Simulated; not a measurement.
## What tensor shear ε_xz = +1.52 % does to CsSnBr3

Take CsSnBr₃ in the cubic perovskite structure (space group Pm-3m, No. 221; a = 5.896 Å) as the base. Axes: x, y, z lie along the cube axes.

Now apply this change: tensor shear ε_xz = +1.52 % (engineering shear γ = 0.0304), atoms relaxed at fixed cell.

Level of theory: PBE, PAW, 420 eV (no spin-orbit coupling). Γ-centred 6×6×6 mesh, Fermi–Dirac width 0.05 eV.

The volume per atom stays essentially unchanged (41.00 Å³ against 40.99 Å³) and the space group becomes Cmmm (No. 65) (base: Pm-3m (No. 221)). The energy rises by 0.6 meV/atom and the pressure (mean of the normal stresses, compression positive) remains 0.00 GPa. The band gap decreases by 0.04 eV, from 0.65 eV to 0.61 eV and the gap character comes out as direct at T. The hole mass remains 0.069 mₑ (at R) and the valley order (the lowest conduction-band minima on the path, energy above the VBM, named in the base's zone) goes from R along ⟨111⟩ 0.65 eV to R along [111] 0.61 eV; M along [110] 1.15 eV. The stress (xx, yy, zz, yz, xz, xy; compression positive) comes out as (0.00, 0.00, 0.00, 0.00, -0.16, 0.00) GPa.

Final structure:

```
CELL_PARAMETERS angstrom
      5.89642     0.00000     0.08963
      0.00000     5.89642     0.00000
      0.08963     0.00000     5.89642
ATOMIC_POSITIONS crystal
  Cs 0.00000 0.00000 0.00000
  Sn 0.50000 0.50000 0.50000
  Br 0.00000 0.50000 0.50000
  Br 0.50000 0.50000 0.00000
  Br 0.50000 0.00000 0.50000
```

The cells carry an imposed strain or load. Masses are band curvatures over ±0.01 Å⁻¹ around the edge. No phonon test of stability was made. Many cubic perovskites are stable only at high temperature; tilts and polar distortions were not tested. k-point labels follow each cell's own Brillouin zone.
